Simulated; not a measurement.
Start from BeS in the zinc blende structure (space group F-43m, No. 216; a = 4.876 Å).

(Cell as relaxed with PBE.)

Levels (PAW): PBE (420 eV, without spin-orbit coupling); PBEsol (420 eV, scalar-relativistic without spin-orbit coupling).

Each level relaxes its own structure.

```tsv
base	PBE	PBEsol
volume per atom	14.49 Å³	14.15 Å³
lattice parameter a	487.6 pm	483.8 pm
band gap	3.15 eV	2.91 eV
```

Now apply this change: P replaces 66.7 % of the S, ordered in a cell of 6 atoms (starting symmetry P3m1) and fully relaxed.

```csv
quantity,PBE,PBEsol
deviation of the volume from the linear (Vegard-type) interpolation,-1.6 %,-1.8 %
shortest interatomic distance,204.7 pm,203.4 pm
band gap,zero,zero
```

PBE's deviation of the volume from the linear lies 0.2 % above PBEsol's; PBE's shortest interatomic distance lies 1.3 pm above PBEsol's (0.7 %); the two agree on the band gap. Neither level is exact; PBEsol is the comparison here, not a measurement.

Each cell is one ordered arrangement of few atoms, which overstates ordering effects compared with a random alloy. No phonon test of stability was made. All final runs are without spin polarisation. An odd electron count without spin: BeP.
